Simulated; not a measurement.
HfSiO$_{4}$ (I4_1/amd), PBEsol, rigid bands. Band gap 5.37 eV, N_c = 8.96e20 cm⁻³ and N_v = 1.74e20 cm⁻³ at 300 K, conductivity masses along y (a = (-3.29, 3.29, 2.98) Å; b = (3.29, -3.29, 2.98) Å; c = (3.29, 3.29, -2.98) Å) of 1.53 mₑ (electrons) and 1.85 mₑ (holes). Take k_BT = 0.02585 eV.

Task: Find the intrinsic carrier density and the intrinsic Fermi level.

Result: n_i = √(N_c N_v) exp(−E_g/2k_BT) = 3.95e20 × exp(−103.86) = 3.1e-25 cm⁻³. The level lies (k_BT/2) ln(N_v/N_c) = -21 meV from mid-gap (positive towards the conduction band). Each 0.1 eV added to the gap lowers n_i by a factor of 6.9.

Task: What thermal injection velocity √(2k_BT/πm) limits a ballistic channel along the direction named?

Result: 4.35e6 cm/s for electrons and 3.96e6 cm/s for holes, a ratio of √(m_h/m_e) = 1.10, for dilute carriers.

Task: A film of it is 8 nm thick, with its normal along the direction named. Estimate the confinement energies in an infinite well.

Result: ħ²π²/(2m t²) = 0.376 eV·nm²/(m/mₑ × t²) gives 3.84 meV for electrons and 3.18 meV for holes, so the gap would widen to about 5.38 eV. Finite barriers and nonparabolic bands lower this, and with several valleys or bands the heaviest mass along the normal sets the lowest level, not this average.

Rigid bands with the computed gap; masses take one relaxation time for all states. Spin-orbit coupling is left out; with 5d elements it also splits d-like band edges.

Formula and space group known from diffraction (Crystallography Open Database), not checked to be the room-temperature form: HfSiO4 (I4_1/amd).
